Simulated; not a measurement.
Ru: response to strain

Start from Ru in the hcp (Mg type) structure (space group P6_3/mmc, No. 194; a = 2.691 Å, c = 4.249 Å; relaxed with 0.1 eV smearing). Axes: x lies along a and z along c of the hexagonal cell.

Strains are applied to the cell and any free atomic positions relax; under biaxial strain the out-of-plane vector relaxes too; under stress the whole cell relaxes.

Calculations: PBEsol/PAW, no spin-orbit coupling, earlier PAW set.

Notes on the quantities. pressure: mean of the normal stresses, compression positive; energy relative to the base: free energy F.

```json
[
 {"variant": "base", "pressure": "0.0 GPa", "energy relative to the base": "0 meV/atom", "volume per atom": "13.33 Å³", "space group": "P6_3/mmc (No. 194)"},
 {"variant": "biaxial strain −1.00 %, plane normal [001]", "pressure": "5.2 GPa", "energy relative to the base": "–", "volume per atom": "13.13 Å³", "space group": "P6_3/mmc (No. 194)"},
 {"variant": "biaxial strain +4.51 %, plane normal [001]", "pressure": "-16.4 GPa", "energy relative to the base": "–", "volume per atom": "14.20 Å³", "space group": "P6_3/mmc (No. 194)"},
 {"variant": "uniaxial strain ε_xx = −0.67 %", "pressure": "2.3 GPa", "energy relative to the base": "+1.2 meV/atom", "volume per atom": "13.24 Å³", "space group": "Cmcm (No. 63)"},
 {"variant": "uniaxial strain ε_xx = +0.82 %", "pressure": "-2.7 GPa", "energy relative to the base": "+1.7 meV/atom", "volume per atom": "13.44 Å³", "space group": "Cmcm (No. 63)"},
 {"variant": "uniaxial strain ε_yy = −2.92 %", "pressure": "11.1 GPa", "energy relative to the base": "+24 meV/atom", "volume per atom": "12.94 Å³", "space group": "Cmcm (No. 63)"},
 {"variant": "uniaxial strain ε_yy = −1.04 %", "pressure": "3.7 GPa", "energy relative to the base": "+2.9 meV/atom", "volume per atom": "13.19 Å³", "space group": "Cmcm (No. 63)"},
 {"variant": "uniaxial strain ε_zz = −1.21 %", "pressure": "4.6 GPa", "energy relative to the base": "+4.4 meV/atom", "volume per atom": "13.17 Å³", "space group": "P6_3/mmc (No. 194)"},
 {"variant": "tensor shear ε_xy = −0.59 %", "pressure": "0.0 GPa", "energy relative to the base": "+1.2 meV/atom", "volume per atom": "13.33 Å³", "space group": "P2_1/m (No. 11)"},
 {"variant": "uniaxial stress, 2 GPa tension along z", "pressure": "–", "energy relative to the base": "+0.3 meV/atom", "volume per atom": "13.35 Å³", "space group": "P6_3/mmc (No. 194)"}
]
```

Beyond what the load breaks, stability against distortions was not tested. The final runs are not spin-polarised.
